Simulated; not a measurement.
We consider rock-salt LaS, described by PBE-D4 (PAW).

Run with plane-wave cutoff 520 eV, scalar-relativistic PAW data made under PBE.

Computed at the level's own relaxed cell.

Problem. Give the computed volume per atom and lattice parameter a.

Solution. 
- volume per atom: 24.69 Å³/atom
- lattice parameter a: 5.824 Å

Note: the relaxation could not lower the start's symmetry, so the cell can be a saddle point above a distorted one.

Spin–orbit coupling is not included.

Static lattice: no zero-point or thermal effects.

The result took about 80 core-seconds (a rough figure).

The program is a quantum-chemistry and plane-wave code.
